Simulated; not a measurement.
**What pressure 45 GPa does to MgTe**

The reference is MgTe in the wurtzite structure (space group P6_3mc, No. 186; a = 4.5609 Å, c = 7.4128 Å).

The change: a hydrostatic pressure of 45 GPa.

Computed with plane-wave PAW DFT at the PBEsol level (unnamed code 420 eV), scalar-relativistic without spin-orbit coupling, earlier PAW set. k-mesh 8×8×5 (Γ-centred); smearing 0.05 eV (Fermi–Dirac).

```csv
quantity,base,changed,shift
space group,P6_3mc (No. 186),P6_3/mmc (No. 194),–
shortest interatomic distance,2.787 Å,2.424 Å,-0.363 Å
enthalpy H = E + PV relative to the base's energy,–,+6.72 eV/atom,–
band gap,2.39 eV,0.37 eV,-2.02 eV
gap character,direct at Γ,"indirect, Γ → M",–
smallest direct gap,2.39 eV,0.72 eV,-1.67 eV
hole mass,–,"0.21 mₑ along c, 0.30 mₑ across (at Γ)",–
"valence-band top at Γ (three highest levels, from the VBM)","0.00, -0.02, -0.02 eV","0.00, -1.71, -1.71 eV",–
"valley order (the lowest conduction-band minima on the path, energy above the VBM, named in the base's zone)",–,"M (1/2, 0, 0) 0.37 eV; Γ 0.72 eV; K (1/3, 1/3, 0) 1.45 eV",–
```

From pressure 45 GPa on, the axis ratios lie over 15 % from the base's, so the cell there is far from its starting form. With Te present, leaving out spin-orbit coupling can change the band edges. Load acts through the strain it causes; cell and atoms are relaxed under it. Masses are band curvatures over ±0.01 Å⁻¹ around the edge. No phonon test of stability was made. Tetrahedral semiconductors of this kind turn to denser phases somewhere between about 1 and 50 GPa; those were not computed, so compressed cells here can lie past the real transition. Along this pressure series the structure jumps between pressure 9 GPa and pressure 18 GPa; cells beyond that are another form of it. Labels are those of the standard path for the cell's own space group.
